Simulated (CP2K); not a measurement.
A self-consistent single point of PbTe (I4mm, 2 atoms in the cell) with CP2K.

Computed with PBE, GPW, DZVP-MOLOPT-SR-GTH basis, GTH-PBE potentials (GTH_POTENTIALS) (CP2K 2026.2).

The change in words: lattice scaled by 0.98; KPOINTS/SCHEME: MONKHORST-PACK 3 3 3 → MONKHORST-PACK 5 5 5. Reference geometry:
```
CELL_PARAMETERS angstrom
      4.55421     0.00000     0.00000
      2.27710     3.94406     0.00000
      2.27710     1.31469     3.71849
ATOMIC_POSITIONS crystal
  Te 0.50776 0.50776 0.49224
  Pb 0.00000 0.00000 0.00000
```

Reference input (self-consistent single point, DFT PBE, GPW, DZVP-MOLOPT-SR-GTH basis, GTH-PBE potentials (GTH_POTENTIALS)): CUTOFF = 400 Ry; REL_CUTOFF = 40 Ry; SMEAR/METHOD = FERMI_DIRAC; ELECTRONIC_TEMPERATURE = 580.23 K; KPOINTS/SCHEME = MONKHORST-PACK 3 3 3; XC_FUNCTIONAL = PBE; Te/BASIS_SET = DZVP-MOLOPT-SR-GTH-q6; Te/POTENTIAL = GTH-PBE-q6; Pb/BASIS_SET = DZVP-MOLOPT-SR-GTH-q4; Pb/POTENTIAL = GTH-PBE-q4; METHOD = GPW; EPS_DEFAULT = 1e-11. This run's input differs from it in these lines:

```diff
@@ -40,3 +40,3 @@
     &KPOINTS
-      SCHEME MONKHORST-PACK 3 3 3
+      SCHEME MONKHORST-PACK 5 5 5
     &END KPOINTS
@@ -63,4 +63,4 @@
     &CELL
-      ABC 4.55420600 4.55420592 4.55420630
-      ALPHA_BETA_GAMMA 60.00000233 60.00000214 59.99999943
+      ABC 4.46312200 4.46312197 4.46312202
+      ALPHA_BETA_GAMMA 60.00000450 60.00000015 59.99999979
       PERIODIC XYZ
@@ -68,3 +68,3 @@
     &COORD
-      Te       4.58956030     2.64978381     1.83038033
+      Te       4.49776922     2.59678808     1.79377267
       Pb       0.00000000     0.00000000     0.00000000
```

Output, abridged:

```
 SCF WAVEFUNCTION OPTIMIZATION

  Step     Update method      Time    Convergence         Total energy    Change
     1 NoMix/Diag. 0.20E+00      -     0.34421534       -11.8406790411 -1.18E+01
     2 Broy./Diag. 0.20E+00      -     0.01093565       -11.6875930706  1.53E-01
     3 Broy./Diag. 0.20E+00      -     0.08220175       -11.6975955819 -1.00E-02
     4 Broy./Diag. 0.20E+00      -     0.00207004       -11.7767190902 -7.91E-02
     5 Broy./Diag. 0.20E+00      -     0.00481882       -11.7702582395  6.46E-03
     6 Broy./Diag. 0.20E+00      -     0.00044959       -11.7696228746  6.35E-04
   [... 4 lines left out ...]
    11 Broy./Diag. 0.20E+00      -     0.00005181       -11.7607961613  4.24E-05
    12 Broy./Diag. 0.20E+00      -     0.00000300       -11.7608006483 -4.49E-06
    13 Broy./Diag. 0.20E+00      -     0.00000534       -11.7608097307 -9.08E-06
    14 Broy./Diag. 0.20E+00      -     0.00000025       -11.7608140363 -4.31E-06
  *** SCF run converged in    14 steps ***

  Overlap energy of the core charge distribution:               0.00000000004200
  Self energy of the core charge distribution:                -24.97092569745606
  Core Hamiltonian energy:                                      5.14897948740108
  Hartree energy:                                              10.90608179835182
  Exchange-correlation energy:                                 -2.84494955701700
  Electronic entropic energy:                                  -0.00000006761517
  Fermi energy:                                                 0.18120650513927

  Total energy:                                               -11.76081403629294
  Total energy (extrapolated to T->0):                        -11.76081400248535

                     Mulliken Population Analysis

   [... lines left out ...]

 STRESS| Analytical stress tensor [bar]
 STRESS|                        x                   y                   z
 STRESS|      x        6.12069394037E+04   3.39212505058E+02  -4.79676029326E+02
 STRESS|      y        3.39212505058E+02   6.08152867847E+04  -2.76891298230E+02
 STRESS|      z       -4.79676029326E+02  -2.76891298230E+02   6.10110677941E+04
 STRESS| 1/3 Trace                                             6.10110979941E+04
```

The run converged in 14 iterations. Against the reference run the free energy rises by 77.7 meV/atom, the pressure goes from 2.58 to 6.10 GPa, the largest force goes from 0.008 to 0.042 eV/Å and the gap on the mesh goes from 1.889 to 1.182 eV.

The starting cell has typed, rounded lattice constants, without a prior relaxation at this level. Its lattice was rescaled by up to half a per cent. One atom was moved a little off its site on purpose. For this run, on top of that: lattice scaled by 0.98. Spin-orbit coupling is off. Values carry the incompleteness of an atom-centred basis. With a pressure of about 6 GPa the cell is away from its equilibrium volume at this level. Another mesh or the band path of this cell gives a smaller gap, so this value is not converged in the mesh.
